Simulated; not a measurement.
Base system: C in the diamond structure (space group Fd-3m, No. 227; a = 3.572 Å). Axes: x, y, z lie along the cube axes.

Level of theory: PBE (PAW, spin-orbit coupling left out).

Now apply this change: uniaxial strain ε_zz = +1.00 %, all other strain components held at zero, atoms relaxed at fixed cell.

**Question.** Predict the stress tensor and what it implies for the stiffness.

**Answer.** Stress of the strained cell less that of the base (GPa, compression positive):
```
  -1.15    0.00    0.00
   0.00   -1.15    0.00
   0.00    0.00  -10.37
```

Then −Δσ_ii/ε with ε = 0.0100 gives relaxed-ion elastic constants: C33 ≈ 1040 GPa, C13 ≈ 115 GPa and C23 ≈ 115 GPa.

No phonon test of stability was made.
